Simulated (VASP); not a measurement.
## MgI2: energy against strain

MgI2 (1T layered, P-3m1, 38.634 Å³/atom and stress up to 0.08 GPa in the relaxed cell, c along z) under a strain ε along c (axis z), the other axes held. PBE in VASP (plane waves, PAW), 480 eV, 8×8×6 Γ-centred mesh, Gaussian smearing 0.05 eV; ions are relaxed, or left where forces stay under 0.02 eV/Å, within the symmetry of each cell. Against the start cell, which lies near the measured one, the relaxed cell differs by 13.3 % in volume and 10.2 % in c; the values below rest on it. Its relaxation stopped short of the energy minimum along c: the energy still falls at small stretches, so zero strain isn't equilibrium here.

Here s stands for strain and y for E less E0.

| strain (%) | E less E0 (meV/atom) |
|---|---|
| -1.50 | 0.49 |
| -1.00 | 0.30 |
| -0.50 | 0.14 |
| 0.00 | 0.00 |
| 0.50 | -0.12 |
| 1.00 | -0.21 |
| 1.50 | -0.28 |
| 3.00 | ? |

Fit y of the 7 rows that show it with a parabola. Least squares gives y = -0.001 - 0.2564·s + 0.0471·s². Residuals (row less fit): 0.000, -0.003, 0.001, 0.001, -0.003, 0.000, 0.000; standard error 0.002 (degrees of freedom: 4). Twice the quadratic coefficient over the volume, 2 × 0.0471 meV × 10⁴ × 0.1602 / 38.634 Å³, is the elastic constant C33 at this c, not at the energy minimum: 3.91 ± 0.07 GPa (± standard error of the fit, which holds the terms cut off).

**Question.** Predict the withheld y at s = 3.00 from the fit, and compare with the calculation.

**Answer.** y = -0.001 - 0.2564 × 3.0 + 0.0471 × 3.0² = -0.346 meV/atom. The calculation gives -0.41 meV/atom, 0.064 meV/atom below the prediction (7.1 % of the range of y in the table). The row lies outside the fitted rows, so this is an extrapolation. The scatter of the fitted rows lies at the last printed digit.

A polynomial of degree 3 through the 12 other runs of the series gives -0.42 there, so most of the miss is curvature that the fit leaves out. Spin-orbit coupling is left out, which can shift these values for the heavy elements here. For MgI2: without a dispersion term in the relaxation, distances and binding between the weakly bound layers, chains or molecules are unreliable, and so is what depends on them. Rows are the converged runs of the series near zero and its far end, less any whose ions stayed unrelaxed beside relaxed ones; series whose fitted rows scatter by over a few per cent of the range, as at a crossing or softening among them, aren't shown in this form. Most that stay on the fit to the last digits aren't either.
